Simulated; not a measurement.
Response to strain in ZnS

Consider ZnS in the zinc blende structure (space group F-43m, No. 216; a = 5.4435 Å). Axes: x, y, z lie along the cube axes.

Strains are applied to the cell and any free atomic positions relax; under biaxial strain the out-of-plane vector relaxes too; under stress the whole cell relaxes.

Computed with PBE, spin-orbit coupling left out, earlier PAW set.

Notes on the quantities. pressure: mean of the normal stresses, compression positive.

| case | volume per atom | pressure | band gap |
|---|---|---|---|
| base | 20.16 Å³ | 0.01 GPa | 2.01 eV |
| biaxial strain +1.12 %, plane normal [001], relaxed out of plane | 20.35 Å³ | -0.64 GPa | 1.92 eV |
| biaxial strain −4.52 %, plane normal [110], relaxed out of plane | ___ | ___ | ___ |
| biaxial strain +1.49 %, plane normal [111], relaxed out of plane | 20.59 Å³ | -1.39 GPa | 1.84 eV |
| isotropic strain −5.42 % | 17.06 Å³ | 16.86 GPa | 2.75 eV |
| uniaxial strain ε_zz = −0.18 % | 20.13 Å³ | 0.13 GPa | 2.01 eV |
| tensor shear ε_xz = +0.48 % | 20.16 Å³ | 0.01 GPa | 1.99 eV |
| tensor shear ε_xy = −1.38 % | 20.16 Å³ | 0.02 GPa | 1.93 eV |
| uniaxial stress, 0.5 GPa tension along x | 20.21 Å³ | – | 1.99 eV |
| tensor shear ε_xz = −0.79 % | 20.16 Å³ | 0.01 GPa | 1.97 eV |

### Question
What belongs in the blanks?

### Answer

- biaxial strain −4.52 %, plane normal [110], relaxed out of plane, volume per atom: 19.06 Å³
- biaxial strain −4.52 %, plane normal [110], relaxed out of plane, pressure: 4.26 GPa
- biaxial strain −4.52 %, plane normal [110], relaxed out of plane, band gap: 1.96 eV

Stability under load was not tested beyond the relaxation.
